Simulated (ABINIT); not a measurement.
# A self-consistent single point of CsCl (Pm-3m, 2 atoms in the cell) with ABINIT

Method: PBE, norm-conserving pseudopotentials (PseudoDojo nc-sr-05 PBE standard) (plane waves; ABINIT).

The input file:

```
# CsCl, PseudoDojo nc-sr-05 PBE standard
pp_dirpath "./"
pseudos "Cs.upf, Cl.upf"
acell 7.8245999916 7.8245999916 7.8245999916
rprim
         1.0000000000    0.0000000000    0.0000000000
         0.0000000000    1.0000000000    0.0000000000
         0.0000000000    0.0000000000    1.0000000000
natom 2
ntypat 2
znucl 55 17
typat 1 2
xred
         0.0000000000    0.0000000000    0.0000000000
         0.5000000000    0.5000000000    0.5000000000
ecut 29 Ha
occopt 3
tsmear 0.02 eV
nband 13
kptopt 1
ngkpt 5 5 5
nshiftk 1
shiftk 0 0 0
nstep 50
tolvrs 1.0e-12
prtwf 0
prtden 0
```

Output, abridged:

```
 Symmetries : space group Pm -3 m (#221); Bravais cP (primitive cubic)

 -outvars: echo values of preprocessed input variables --------
            acell      7.8245999916E+00  7.8245999916E+00  7.8245999916E+00 Bohr
             ecut      2.90000000E+01 Hartree
              ixc     -101130
         kptrlatt        5    0    0      0    5    0      0    0    5
          kptrlen      3.91230000E+01
            natom           2
            nband          13
            ngfft          40      40      40
             nkpt          10
            nstep          50
             nsym          48
           ntypat           2
           occopt           3
          spgroup         221
           tolvrs      1.00000000E-12
           tsmear      7.34986508E-04 Hartree
            typat      1  2
             xred      0.0000000000E+00  0.0000000000E+00  0.0000000000E+00
                       5.0000000000E-01  5.0000000000E-01  5.0000000000E-01
            znucl       55.00000   17.00000

== DATASET  1 ==================================================================

 Real(R)+Recip(G) space primitive vectors, cartesian coordinates (Bohr,Bohr^-1):
 R(1)=  7.8246000  0.0000000  0.0000000  G(1)=  0.1278021  0.0000000  0.0000000
 R(2)=  0.0000000  7.8246000  0.0000000  G(2)=  0.0000000  0.1278021  0.0000000
 R(3)=  0.0000000  0.0000000  7.8246000  G(3)=  0.0000000  0.0000000  0.1278021
 Unit cell volume ucvol=  4.7905617E+02 bohr^3
 Angles (23,13,12)=  9.00000000E+01  9.00000000E+01  9.00000000E+01 degrees

 getcut: wavevector=  0.0000  0.0000  0.0000  ngfft=  40  40  40
         ecut(hartree)=     29.000   => boxcut(ratio)=   2.10879

12 -101130 3 -1 2414                          pspcod,pspxc,lmax,lloc,mmax
     nproj     2     2     2     2

12 -101130 2 -1 1028                          pspcod,pspxc,lmax,lloc,mmax
     nproj     2     2     2     0

   5.11110433E+02                                ecore*ucvol(ha*bohr**3)

_setup2: Arith. and geom. avg. npw (full set) are    3570.488    3570.465

--- !BeginCycle
solver: {iscf: 7, nstep: 50, nline: 4, wfoptalg: 0, }
tolerances: {tolvrs: 1.00E-12, }
...

     iter   Etot(hartree)      deltaE(h)  residm     vres2
 ETOT  1  -39.886307153398    -3.989E+01 2.974E-02 1.557E+02
 ETOT  2  -39.915677897670    -2.937E-02 3.950E-03 6.140E+00
 ETOT  3  -39.917127131230    -1.449E-03 1.521E-03 1.635E+00
 ETOT  4  -39.917279422341    -1.523E-04 1.015E-03 1.809E-02
 ETOT  5  -39.917280605246    -1.183E-06 2.542E-04 7.879E-04
 ETOT  6  -39.917280664122    -5.888E-08 4.235E-04 2.083E-05
 ETOT  7  -39.917280666020    -1.899E-09 9.158E-05 3.805E-07
 ETOT  8  -39.917280666121    -1.005E-10 1.407E-04 5.731E-09
 ETOT  9  -39.917280666124    -3.389E-12 2.917E-05 8.044E-11
 ETOT 10  -39.917280666125    -1.037E-12 4.461E-05 5.588E-12
 ETOT 11  -39.917280666125     4.334E-13 1.582E-05 3.893E-13

 At SCF step   11       vres2   =  3.89E-13 < tolvrs=  1.00E-12 =>converged.

 Cartesian components of stress tensor (hartree/bohr^3)
  sigma(1 1)= -2.46120122E-05  sigma(3 2)=  0.00000000E+00
  sigma(2 2)= -2.46120122E-05  sigma(3 1)=  0.00000000E+00
  sigma(3 3)= -2.46120122E-05  sigma(2 1)=  0.00000000E+00

 ----iterations are completed or convergence reached----

 reduced coordinates (array xred) for    2 atoms
       0.000000000000      0.000000000000      0.000000000000
       0.500000000000      0.500000000000      0.500000000000
 cartesian forces (eV/Angstrom) at end:
    1     -0.00000000000000    -0.00000000000000    -0.00000000000000
    2     -0.00000000000000    -0.00000000000000    -0.00000000000000
 frms,max,avg= 0.0000000E+00 0.0000000E+00   0.000E+00  0.000E+00  0.000E+00 e/A
 length scales=  7.824599991600  7.824599991600  7.824599991600 bohr
              =  4.140599981888  4.140599981888  4.140599981888 angstroms
 Fermi (or HOMO) energy (hartree) =   0.15281   Average Vxc (hartree)=  -0.30430
 Eigenvalues (hartree) for nkpt=  10  k points:
 kpt#   1, nband= 13, wtk=  0.00800, kpt=  0.0000  0.0000  0.0000 (reduced coord)
  -0.67124   -0.40559   -0.17489   -0.17489   -0.17489    0.04125    0.04125    0.04125
   0.23280    0.24039    0.24039    0.40827    0.40827
      occupation numbers for kpt#   1
   2.00000    2.00000    2.00000    2.00000    2.00000    2.00000    2.00000    2.00000
   0.00000    0.00000    0.00000    0.00000    0.00000
 prteigrs : prtvol=0 or 1, do not print more k-points.

--- !EnergyTerms
comment             : Components of total free energy in Hartree
kinetic             :  1.07845996181758E+01
hartree             :  5.09030237568622E+00
xc                  : -1.14250396734652E+01
Ewald energy        : -3.00266214925017E+01
psp_core            :  1.06691129257798E+00
local_psp           : -2.08934757341108E+01
non_local_psp       :  5.48604294751269E+00
internal            : -3.99172806661250E+01
'-kT*entropy'       :  5.01757169413105E-16
total_energy        : -3.99172806661250E+01
total_energy_eV     : -1.08620444685328E+03
band_energy         : -3.10249108510770E+00
...

-Cartesian components of stress tensor (GPa)         [Pressure=  7.2411E-01 GPa]
- sigma(1 1)= -7.24110277E-01  sigma(3 2)=  0.00000000E+00
- sigma(2 2)= -7.24110277E-01  sigma(3 1)=  0.00000000E+00
- sigma(3 3)= -7.24110277E-01  sigma(2 1)=  0.00000000E+00

 Calculation completed.
```

The run converged in 11 iterations.

The starting cell has typed, rounded lattice constants, without a prior relaxation at this level. Its lattice was rescaled by up to half a per cent.
